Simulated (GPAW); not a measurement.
# Several settings converged on a (001) slab of SnO (cut from a parent of space group no. 129; 8 atoms in the cell)

```yaml
crystal:
  lattice:
    - [3.78100, 0.00000, 0.00000]
    - [0.00000, 3.78100, 0.00000]
    - [0.00000, 0.00000, 21.10821]
  atoms:
    - { symbol: Sn, position: [0.50000, 0.00000, 0.33162] }
    - { symbol: Sn, position: [0.00000, 0.50000, 0.44023] }
    - { symbol: O, position: [0.50000, 0.50000, 0.38593] }
    - { symbol: O, position: [0.00000, 0.00000, 0.38593] }
    - { symbol: Sn, position: [0.50000, 0.00000, 0.55977] }
    - { symbol: Sn, position: [0.00000, 0.50000, 0.66838] }
    - { symbol: O, position: [0.50000, 0.50000, 0.61407] }
    - { symbol: O, position: [0.00000, 0.00000, 0.61407] }
```

Base method: PBEsol, GPAW PAW datasets PBEsol (made by gpaw-setup) (plane waves; GPAW).

Base settings: mode = pw; ecut = 950 eV; xc = PBEsol; kpts = 3 3 1; mesh shift (steps) = 0 0 0; occupations.name = fermi-dirac; occupations.width = 0.02 eV; nbands = -12; convergence.density = 1e-05 e/electron; convergence.energy = 1e-05 eV/electron.

The count of work is k-points × plane waves × bands × iterations; it is no time. Core times come from one kind of shared machine, to one figure; runs under 30 s give none.

**The vacuum**

Moved along: nbands, convergence.bands.

The mesh stays at the base's, so the ladder's end is converged at best in this setting alone.

Only quantities that move along the ladder and can be compared are tabulated; the gap is left out on so coarse a mesh.

```tsv
vacuum between outermost atoms (Å)	free energy less the last step's (meV/atom)	largest difference of a force vector from the last step's (eV/Å)	count of work / last	core time / last (rough)
3.0	-27.89	0.091	0.24	0.5
5.0	-2.12	0.017	0.31	0.6
14.0	-0.04	0.001	0.50	0.9
30.0	0.00	0.000	1.0	1
```

Smallest vacuum between outermost atoms (Å) that holds the free energy within 0.5 meV/atom of the last step, with all finer ones: 14.0; the step before is off by 2.1 meV/atom.

Smallest vacuum between outermost atoms (Å) that holds the forces within 0.005 eV/Å of the last step, with all finer ones: 14.0; the step before is off by 0.017 eV/Å.

**The k-point mesh**

Moved along: nbands, convergence.bands.

Only quantities that move along the ladder and can be compared are tabulated.

| kpts | free energy less the last step's (meV/atom) | largest difference of a force vector from the last step's (eV/Å) | count of work / last | core time / last (rough) |
|---|---|---|---|---|
| 2 2 1 | 7.90 | 0.370 | 0.20 | 0.3 |
| 3 3 1 | -3.36 | 0.091 | 0.21 | 0.2 |
| 5 5 1 | 0.28 | 0.004 | 0.53 | 0.5 |
| 6 6 1 | 0.00 | 0.000 | 1.0 | 1 |

Coarsest kpts that holds the forces within 0.02 eV/Å of the last step, with all finer ones: 5 5 1; the step before is off by 0.091 eV/Å.

Coarsest kpts that holds the free energy within 1 meV/atom of the last step, with all finer ones: 5 5 1; the step before is off by 3.4 meV/atom.

**The plane-wave cutoff**

Moved along: nbands, convergence.bands.

The mesh stays at the base's, so the ladder's end is converged at best in this setting alone.

Only quantities that move along the ladder and can be compared are tabulated; the gap is left out on so coarse a mesh.

| ecut | free energy less the last step's (meV/atom) | largest difference of a force vector from the last step's (eV/Å) | count of work / last | core time / last (rough) |
|---|---|---|---|---|
| 475 eV | 321.42 | 0.064 | 0.092 | 0.1 |
| 665 eV | 13.20 | 0.007 | 0.20 | 0.2 |
| 950 eV | 0.51 | 0.001 | 0.27 | 0.3 |
| 1900 eV | 0.00 | 0.000 | 1.0 | 1 |

Coarsest ecut that holds the forces within 0.005 eV/Å of the last step, with all finer ones: 950 eV, at 0.27 of the last step's count of work and about 0.3 of the last step's time; the step before is off by 0.007 eV/Å.

Coarsest ecut that holds the free energy within 2 meV/atom of the last step, with all finer ones: 950 eV, at 0.27 of the last step's count of work and about 0.3 of the last step's time; the step before is off by 13 meV/atom.

On the base run: the starting cell has typed, rounded lattice constants, without a prior relaxation at this level. The slab is cut from that crystal, and its faces are unrelaxed. Its lattice was rescaled by up to half a per cent. Spin polarisation is off, though cut faces can carry moments.
